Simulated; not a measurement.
# TaS2, pressure series

Consider TaS2 in the CdI2 type structure (space group P-3m1, No. 164; layered, stacked along the Cartesian z axis).

```
TaS2
1.0
    3.36644     0.00000     0.00000
   -1.68322     2.91543     0.00000
    0.00000     0.00000     5.95434
Ta S
1 2
Direct
  0.00000   0.00000   0.00000
  0.33333   0.66667   0.25511
  0.66667   0.33333   0.74489
```

Cell and atoms are relaxed at each pressure.

Computed with plane-wave PAW DFT at the r2SCAN+rVV10 level (unnamed code 500 eV), no spin-orbit coupling.

| case | density | c/a ratio |
|---|---|---|
| base | 6.96 g/cm³ | 1.769 |
| pressure −1 GPa | 6.74 g/cm³ | 1.808 |
| pressure 3 GPa | 7.39 g/cm³ | 1.716 |
| pressure 7 GPa | 7.79 g/cm³ | 1.685 |
| pressure 15 GPa | ___ | ___ |
| pressure 30 GPa | 9.24 g/cm³ | 1.647 |
| pressure 50 GPa | 10.13 g/cm³ | 1.652 |
| pressure 75 GPa | 11.03 g/cm³ | 1.669 |
| pressure 100 GPa | 11.79 g/cm³ | 1.686 |

**Question.** What belongs in the blanks?

**Answer.** 
- pressure 15 GPa, density: 8.39 g/cm³
- pressure 15 GPa, c/a ratio: 1.660

Load acts through the strain it causes; cell and atoms are relaxed under it. No phonon test of stability was made. Competing high-pressure phases were not computed. The final runs are not spin-polarised. An odd electron count without spin: TaS2.
